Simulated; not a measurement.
# C49 TiSi2 (0 1 0) on silicon (0 0 1), B on 2 of 4 substrate sites at each interface (film strained to the substrate, started from cuts of the bulks and a machine-learned relaxation; slabs Si44B4 and Ti20Si40, which can lie off the formulas)

A periodic stack without vacuum, C49 TiSi2 (0 1 0) on silicon (0 0 1), B on 2 of 4 substrate sites at each interface (film strained to the substrate, started from cuts of the bulks and a machine-learned relaxation; slabs Si44B4 and Ti20Si40, which can lie off the formulas): substrate slab Si44B4, film Ti20Si40, surface cells [[2, 0], [2, 2]] and [[-1, 2], [-2, -1]], film strained by -3.3 and -2.5 %, outermost planes Si/Si and Si/Si as cut, which need not be the usual terminations and can put a slab off its formula.

The start was prepared with a machine-learned potential, and the result is one local minimum, with the in-plane cell held and forces under 0.04 eV/Å; the film can end far from its bulk form.

These are PBE (plane waves to 420 eV, PAW) values and carry that method's errors. Spin–orbit coupling is left out; the runs are not spin-polarised; PBE gaps are too small against experiment. Its k-point mesh 4×4×1, Fermi–Dirac width 0.05 eV.

The interface area is 59.8 Å². The period comes out as 29.74 Å and the heights between the nearest atoms of the two slabs at the two interfaces is 0.68 and 0.67 Å. The Si–Si contacts across the interfaces within 1.22 times the sum of covalent radii is 10, mean 2.42 Å and the B–Si contacts across the interfaces within 1.22 times the sum of covalent radii is 8, mean 2.06 Å. The B–Ti contacts across the interfaces within 1.22 times the sum of covalent radii is 8, mean 2.54 Å. The Si–Ti contacts across the interfaces within 1.22 times the sum of covalent radii is 6, mean 2.68 Å, the hole barrier (PBE) is 0.16 eV and the electron barrier (PBE) is 0.45 eV.

```yaml
crystal:
  lattice:
    - [7.73568, 0.00005, -0.04075]
    - [0.00015, 7.73564, 0.04159]
    - [0.15641, 1.77361, 29.74872]
  atoms:
    - { symbol: Si, position: [0.10586, 0.00031, 0.05262] }
    - { symbol: Si, position: [0.53596, 0.00797, 0.07000] }
    - { symbol: Si, position: [0.02633, 0.48243, 0.07020] }
    - { symbol: Si, position: [0.56310, 0.51008, 0.07119] }
    - { symbol: B, position: [0.35988, 0.97111, 0.02174] }
    - { symbol: Si, position: [0.78636, 0.14878, 0.03753] }
    - { symbol: Si, position: [0.29590, 0.50532, 0.03651] }
    - { symbol: B, position: [0.87929, 0.40801, 0.01853] }
    - { symbol: Si, position: [0.81225, 0.21679, 0.15755] }
    - { symbol: Si, position: [0.30216, 0.23024, 0.16062] }
    - { symbol: Si, position: [0.81990, 0.73958, 0.15844] }
    - { symbol: Si, position: [0.30388, 0.72955, 0.15656] }
    - { symbol: Si, position: [0.06395, 0.21630, 0.11074] }
    - { symbol: Si, position: [0.55121, 0.24429, 0.11587] }
    - { symbol: Si, position: [0.05721, 0.74879, 0.10651] }
    - { symbol: Si, position: [0.56692, 0.74853, 0.11564] }
    - { symbol: Si, position: [0.06215, 0.95928, 0.25107] }
    - { symbol: Si, position: [0.55686, 0.95361, 0.25174] }
    - { symbol: Si, position: [0.05570, 0.45953, 0.24990] }
    - { symbol: Si, position: [0.56301, 0.45377, 0.24813] }
    - { symbol: Si, position: [0.30924, 0.96593, 0.20446] }
    - { symbol: Si, position: [0.80966, 0.96705, 0.20694] }
    - { symbol: Si, position: [0.30474, 0.47085, 0.20455] }
    - { symbol: Si, position: [0.81484, 0.46698, 0.20111] }
    - { symbol: Si, position: [0.81508, 0.18177, 0.34440] }
    - { symbol: Si, position: [0.30595, 0.19050, 0.34178] }
    - { symbol: Si, position: [0.80935, 0.68310, 0.34033] }
    - { symbol: Si, position: [0.30804, 0.67765, 0.34205] }
    - { symbol: Si, position: [0.05831, 0.19948, 0.29610] }
    - { symbol: Si, position: [0.56202, 0.19623, 0.29728] }
    - { symbol: Si, position: [0.05962, 0.69663, 0.29575] }
    - { symbol: Si, position: [0.55790, 0.68792, 0.29560] }
    - { symbol: Si, position: [0.06510, 0.88611, 0.43511] }
    - { symbol: Si, position: [0.55081, 0.91581, 0.43030] }
    - { symbol: Si, position: [0.05672, 0.41483, 0.44044] }
    - { symbol: Si, position: [0.56772, 0.41934, 0.43113] }
    - { symbol: Si, position: [0.30310, 0.92455, 0.38481] }
    - { symbol: Si, position: [0.81195, 0.91057, 0.38871] }
    - { symbol: Si, position: [0.30360, 0.42070, 0.39081] }
    - { symbol: Si, position: [0.82062, 0.43073, 0.38822] }
    - { symbol: B, position: [0.87911, 0.03043, 0.52787] }
    - { symbol: Si, position: [0.29599, 0.13690, 0.50999] }
    - { symbol: Si, position: [0.78683, 0.78115, 0.50890] }
    - { symbol: B, position: [0.35945, 0.59571, 0.52454] }
    - { symbol: Si, position: [0.02652, 0.13031, 0.47629] }
    - { symbol: Si, position: [0.56298, 0.15835, 0.47532] }
    - { symbol: Si, position: [0.10523, 0.64113, 0.49364] }
    - { symbol: Si, position: [0.53624, 0.65692, 0.47637] }
    - { symbol: Ti, position: [0.38969, 0.46318, 0.95409] }
    - { symbol: Ti, position: [0.78545, 0.26702, 0.95592] }
    - { symbol: Ti, position: [0.19534, 0.05870, 0.95809] }
    - { symbol: Ti, position: [0.59466, 0.86113, 0.95753] }
    - { symbol: Ti, position: [0.98428, 0.65864, 0.95852] }
    - { symbol: Ti, position: [0.69223, 0.59741, 0.82074] }
    - { symbol: Ti, position: [0.09111, 0.39687, 0.82123] }
    - { symbol: Ti, position: [0.49137, 0.19633, 0.82106] }
    - { symbol: Ti, position: [0.89234, 0.99664, 0.82149] }
    - { symbol: Ti, position: [0.29109, 0.79745, 0.82146] }
    - { symbol: Si, position: [0.39151, 0.50219, 0.80092] }
    - { symbol: Si, position: [0.79178, 0.30168, 0.80086] }
    - { symbol: Si, position: [0.19135, 0.10191, 0.80056] }
    - { symbol: Si, position: [0.59178, 0.90205, 0.80067] }
    - { symbol: Si, position: [0.99152, 0.70226, 0.80074] }
    - { symbol: Si, position: [0.67371, 0.55577, 0.99598] }
    - { symbol: Si, position: [0.10797, 0.34463, 0.98686] }
    - { symbol: Si, position: [0.49321, 0.16958, 0.98733] }
    - { symbol: Si, position: [0.90350, 0.95712, 0.98739] }
    - { symbol: Si, position: [0.29661, 0.75350, 0.98864] }
    - { symbol: Si, position: [0.49270, 0.68018, 0.88984] }
    - { symbol: Si, position: [0.89102, 0.48105, 0.88992] }
    - { symbol: Si, position: [0.29167, 0.27925, 0.88928] }
    - { symbol: Si, position: [0.69142, 0.07811, 0.89018] }
    - { symbol: Si, position: [0.09056, 0.87874, 0.89059] }
    - { symbol: Si, position: [0.59137, 0.38043, 0.88860] }
    - { symbol: Si, position: [0.99175, 0.18011, 0.89004] }
    - { symbol: Si, position: [0.39259, 0.97848, 0.89037] }
    - { symbol: Si, position: [0.79116, 0.77910, 0.89056] }
    - { symbol: Si, position: [0.18953, 0.57998, 0.88997] }
    - { symbol: Ti, position: [0.49127, 0.72028, 0.72538] }
    - { symbol: Ti, position: [0.89238, 0.52078, 0.72496] }
    - { symbol: Ti, position: [0.29111, 0.32157, 0.72498] }
    - { symbol: Ti, position: [0.69218, 0.12117, 0.72568] }
    - { symbol: Ti, position: [0.09101, 0.92087, 0.72519] }
    - { symbol: Ti, position: [0.59466, 0.45329, 0.58893] }
    - { symbol: Ti, position: [0.98424, 0.25143, 0.58793] }
    - { symbol: Ti, position: [0.38947, 0.05352, 0.59235] }
    - { symbol: Ti, position: [0.78521, 0.85837, 0.59056] }
    - { symbol: Ti, position: [0.19517, 0.65120, 0.58832] }
    - { symbol: Si, position: [0.49309, 0.77644, 0.55907] }
    - { symbol: Si, position: [0.90320, 0.56452, 0.55926] }
    - { symbol: Si, position: [0.29646, 0.36137, 0.55770] }
    - { symbol: Si, position: [0.67374, 0.16695, 0.55058] }
    - { symbol: Si, position: [0.10765, 0.95153, 0.55964] }
    - { symbol: Si, position: [0.59184, 0.41575, 0.74578] }
    - { symbol: Si, position: [0.99155, 0.21600, 0.74571] }
    - { symbol: Si, position: [0.39144, 0.01604, 0.74554] }
    - { symbol: Si, position: [0.79171, 0.81551, 0.74558] }
    - { symbol: Si, position: [0.19134, 0.61559, 0.74590] }
    - { symbol: Si, position: [0.39250, 0.53708, 0.65605] }
    - { symbol: Si, position: [0.79114, 0.33778, 0.65588] }
    - { symbol: Si, position: [0.18948, 0.13842, 0.65648] }
    - { symbol: Si, position: [0.59123, 0.93803, 0.65785] }
    - { symbol: Si, position: [0.99161, 0.73854, 0.65640] }
    - { symbol: Si, position: [0.69131, 0.63654, 0.65628] }
    - { symbol: Si, position: [0.09054, 0.43748, 0.65585] }
    - { symbol: Si, position: [0.49264, 0.23846, 0.65658] }
    - { symbol: Si, position: [0.89095, 0.03941, 0.65651] }
    - { symbol: Si, position: [0.29153, 0.83732, 0.65717] }
```
